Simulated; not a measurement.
Consider the surface energy of the Au(111) slab, the mean of its two faces. Reaction: 9 Au (fcc) → cell A.

Cell A: a slab of Au (fcc, Fm-3m) cut along (111), 9 atoms, hexagonal cell of 2.94 Å (7.5 Å²), symmetry P-3m1, 19.2 Å thick under 16 Å of vacuum, in-plane vectors held at the crystal's; planes from bottom to top: Au × 9; all atoms within 0.5 Å of the crystal's sites, so no reconstruction; spin state with PBE: run without spin, k-point mesh 18×18×1.
```xyz
9
Lattice="2.9402 0.0000 0.0000 1.4701 2.5463 0.0000 0.0000 0.0000 35.2054" Properties=species:S:1:pos:R:3 pbc="T T T"
Au     1.4701     0.8488     8.0011
Au     2.9402     1.6975    10.4271
Au     0.0000     0.0000    12.8128
Au     1.4701     0.8488    15.2065
Au     2.9402     1.6975    17.6027
Au     0.0000     0.0000    19.9990
Au     1.4701     0.8488    22.3926
Au     2.9402     1.6975    24.7784
Au     0.0000     0.0000    27.2043
```

Reference: Au (fcc, Fm-3m), 1 atom in the cell, a perfect crystal on lattice vectors that match the other cells', k-point mesh 18×18×19 on the run's own vectors.

All numbers come from an electronic-structure code, plane waves with PAW, the program's default PAW set, cutoff 420 eV, 500 eV for r2SCAN. The structures are at rest with PBE, within the held lattices; other levels are single points on them. Neutral cells; Fermi-Dirac smearing of at most 0.10 eV in the solids, energies taken to zero width. The lattices are those relaxed with PBE, so at other levels the solids can be strained, which adds to the spread. A dispersion term (D3(BJ), or D4 for r2SCAN) was computed beside these levels and is taken off wherever the name lacks it. No zero-point or thermal terms. The structures are the rest points that the relaxations reached, not proven lowest. Spin-orbit coupling is left out. Values are for these cell sizes.

Problem. Give the value at the level r2SCAN.

Solution. 0.93 J/m², for 9 Au (fcc) → cell A.

Problem. List the value at the levels PBE+D3(BJ) and r2SCAN+D4, and say how far the three levels part.

Solution. 
```json
[
 {"Functional": "PBE+D3(BJ)", "value (J/m²)": "1.39", "less r2SCAN": "0.46"},
 {"Functional": "r2SCAN+D4", "value (J/m²)": "1.17", "less r2SCAN": "0.24"}
]
```

These three levels span 0.46 J/m², from r2SCAN (0.93) to PBE+D3(BJ) (1.39).
